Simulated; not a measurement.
# Surface energy of the W(100) slab, the mean of its two faces: levels of theory

Consider the surface energy of the W(100) slab, the mean of its two faces. Reaction: 13 W (bcc) → cell A.

A: a slab of W (bcc, Im-3m) cut along (100), 13 atoms, square cell of 3.18 Å (10.1 Å²), symmetry P4/mmm, 18.8 Å thick under 16 Å of vacuum, in-plane vectors held at the crystal's; planes from bottom to top: W × 13; all atoms within 0.5 Å of the crystal's sites; the surface is held unreconstructed, since this 1×1 cell has no room for the c(2×2) reconstruction that W(100) is known to take on cooling; spin state with PBE: run without spin.

Setting: static, neutral cells (PAW) whose structures rest at the PBE level. The program runs with its default PAW set. Other levels take these structures. The lattices are those relaxed with PBE, so at other levels the solids can be strained, which can shift their values either way. A dispersion term (D3(BJ), or D4 for r2SCAN) was computed beside these levels and is taken off wherever the name lacks it. The runs are scalar-relativistic, without spin-orbit coupling.

| Method | value (J/m²) |
|---|---|
| PBE | 4.00 |
| PBE+D3(BJ) | 4.87 |
| LDA | 4.36 |
| PBEsol | … |
| RPBE | 3.83 |
| r2SCAN+D4 | 4.66 |

Task: What belongs in the gaps?

Result: 
- PBEsol, value (J/m²): 4.31

The levels span 1.04 J/m², from RPBE (3.83) to PBE+D3(BJ) (4.87).

Rough cost of one single point on cell A, against PBEsol's on the same shared machine and with each level's own mesh and cutoff: r2SCAN about 2 times.
